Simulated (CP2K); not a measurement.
## One base run on BaCd2Sb2 (P-3m1, 5 atoms in the cell) and variants with one or two settings moved

```cif
data_BaCd2Sb2
_chemical_formula_sum 'Ba1 Cd2 Sb2'
_space_group_name_H-M_alt 'P-3m1'
_space_group_IT_number 164
_space_group_name_Hall '-P 3 2"'
_cell_length_a 4.83140
_cell_length_b 4.83140
_cell_length_c 8.15887
_cell_angle_alpha 90.000
_cell_angle_beta 90.000
_cell_angle_gamma 120.000
loop_
_atom_site_label
_atom_site_type_symbol
_atom_site_symmetry_multiplicity
_atom_site_Wyckoff_symbol
_atom_site_fract_x
_atom_site_fract_y
_atom_site_fract_z
_atom_site_occupancy
Ba1 Ba 1 a 0.00000 0.00000 0.00000 1
Cd1 Cd 2 d 0.33333 0.66667 0.36716 1
Sb1 Sb 2 d 0.66667 0.33333 0.26539 1
```

Base run A: PBEsol, GPW, DZVP-MOLOPT-SR-GTH basis, GTH-PBE potentials (GTH_POTENTIALS) in CP2K 2026.2, self-consistent single point.

Its settings: CUTOFF = 500 Ry; REL_CUTOFF = 60 Ry; SMEAR/METHOD = GAUSSIAN; SIGMA = 0.1 eV; KPOINTS/SCHEME = MONKHORST-PACK 7 7 4; GAMMA_CENTERED = T; XC_FUNCTIONAL = PBE:PBESOL; Ba/BASIS_SET = DZVP-MOLOPT-SR-GTH; Ba/POTENTIAL = GTH-PBE-q10; Cd/BASIS_SET = DZVP-MOLOPT-SR-GTH; Cd/POTENTIAL = GTH-PBE-q12; Sb/BASIS_SET = DZVP-MOLOPT-SR-GTH; Sb/POTENTIAL = GTH-PBE-q5; METHOD = GPW; EPS_DEFAULT = 1e-10; NGRIDS = 5; SCF_GUESS = ATOMIC; EPS_SCF = 1e-06; MAX_SCF = 100; ADDED_MOS = 8.

The starting cell comes from a database of computed structures (which also holds hypothetical and non-ambient phases and stackings), without a prior relaxation at this level. Values carry the incompleteness of an atom-centred basis. The potentials were made for another functional than the one used. The run gives no clean gap (levels at the Fermi energy touch, overlap or are partly filled at this smearing), which alone does not show that the compound is a metal.

ΔF is the free energy per atom less that of run A. A dash stands where there is no value to compare (another energy zero or no entropy term, no result, no spin, no clean gap, or a mesh too coarse for one). Total energies depend on the potentials, the functional and any Hubbard or dispersion term, so they are compared only between runs that share all of them.

| run | change | ΔF (meV/atom) | pressure (GPa) | largest force (eV/Å) | k-points |
|---|---|---|---|---|---|
| A | base | 0.00 | -0.34 | 0.066 | 99 |
| B | KPOINTS/SCHEME: MONKHORST-PACK 7 7 4 → MONKHORST-PACK 4 4 2; GAMMA_CENTERED: T → default | -7.3 | -0.42 | 0.077 | 16 |
| C | lattice scaled by 1.03; CUTOFF: 500 Ry → 300 Ry | 36.0 | -3.19 | 0.145 | 99 |
| D | PAIR_POTENTIAL/TYPE: default → DFTD3(BJ); REFERENCE_FUNCTIONAL: default → PBEsol; R_CUTOFF: default → 15 angstrom; CALCULATE_C9_TERM: default → T [PBEsol-D3(BJ)+ATM] | – | -2.08 | 0.054 | 99 |
| E | SIGMA: 0.1 eV → 0.03 eV | 0.16 | -0.34 | 0.068 | 99 |
| F | FULL_GRID: default → T | 0.00 | -0.34 | 0.066 | 196 |
| G | SMEAR/METHOD: GAUSSIAN → FERMI_DIRAC; SIGMA: 0.1 eV → default; ELECTRONIC_TEMPERATURE: default → 580.23 K | -0.10 | -0.33 | 0.065 | 99 |
| H | MIXING/NBUFFER: 8 → 4 | 0.00 | -0.34 | 0.066 | 99 |
| I | MIXING/ALPHA: 0.3 → 0.05 | 0.00 | -0.34 | 0.066 | 99 |
| J | REL_CUTOFF: 60 Ry → 20 Ry | -4.2 | -0.24 | 0.071 | 99 |

Run B against A: The free energy falls by 7.3 meV/atom, the pressure goes from -0.34 to -0.42 GPa, the xx stress (positive for compression) goes from -0.17 to -0.49 GPa, the largest force goes from 0.066 to 0.077 eV/Å and a gap of 0.80 eV appears between the levels sampled, where there was none. This gap is an artefact of the mesh: the even, shifted 4 4 2 mesh leaves out Γ, which run A includes, and so misses the band edges. It also breaks the crystal's threefold symmetry, which makes the xx and yy stresses differ (-0.49 and -0.26 GPa).

Run C against A: The free energy goes up by 36.0 meV/atom, the pressure goes from -0.34 to -3.19 GPa and the largest force goes from 0.066 to 0.145 eV/Å.
